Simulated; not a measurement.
Antifluorite Rb2S, treated with LDA+SOC (PAW).

Numerical settings: plane-wave cutoff 520 eV, 8×8×8 k mesh, Fermi–Dirac smearing 0.01 eV, PAW data made under PBE.

Cell (measured lattice):

```cif
data_Rb8S4
_chemical_formula_sum 'Rb8 S4'
_space_group_name_H-M_alt 'Fm-3m'
_space_group_IT_number 225
_space_group_name_Hall '-F 4 2 3'
_cell_length_a 7.64980
_cell_length_b 7.64980
_cell_length_c 7.64980
_cell_angle_alpha 90.000
_cell_angle_beta 90.000
_cell_angle_gamma 90.000
loop_
_atom_site_label
_atom_site_type_symbol
_atom_site_symmetry_multiplicity
_atom_site_Wyckoff_symbol
_atom_site_fract_x
_atom_site_fract_y
_atom_site_fract_z
_atom_site_occupancy
Rb1 Rb 8 c 0.25000 0.25000 0.25000 1
S1 S 4 a 0.00000 0.00000 0.00000 1
```
(The calculation used a cell of 3 atoms; values per cell refer to that cell.)

Task: Give the computed band gap and smallest direct gap on the k points sampled.

Result: 
- band gap: 1.81 eV (indirect)
- smallest direct gap on the k points sampled: 2.24 eV

Note: cell and atoms aren't relaxed at this level (pressure -0.9 GPa).

Cost on a shared machine: around 50 core-seconds (rough).
